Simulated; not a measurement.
Base system: SnTe in the rock salt structure (space group Fm-3m, No. 225; a = 6.370 Å). Axes: x, y, z lie along the cube axes.

Computed with r2SCAN (PAW, spin-orbit coupling left out).

Before the change:

| Item | Value |
|---|---|
| Pressure | 0.0 GPa |
| Band gap | 0.13 eV |
| Volume per atom | 32.30 Å³ |

One thing is altered: compressive biaxial strain of 2.00 % in the plane normal to [001], as in epitaxy on a mismatched substrate; the out-of-plane cell vector and the atoms relax.

**Question.** How does this affect the energy relative to the base, pressure, band gap and volume per atom?

**Answer.** The energy goes up by 11 meV/atom; the pressure (mean of the normal stresses, compression positive) goes from zero to 2.0 GPa; the band gap goes from 0.13 eV to zero; the volume per atom decreases by 1.25 Å³, from 32.30 Å³ to 31.05 Å³.

Spin-orbit coupling, missing from the scalar runs, can matter with Te. Whether these cells are dynamically stable was not tested. The final runs are not spin-polarised. Gaps under 0.05 eV, about the width of the smearing, are given as zero. The zero or small gap of SnTe can change with the level of theory.
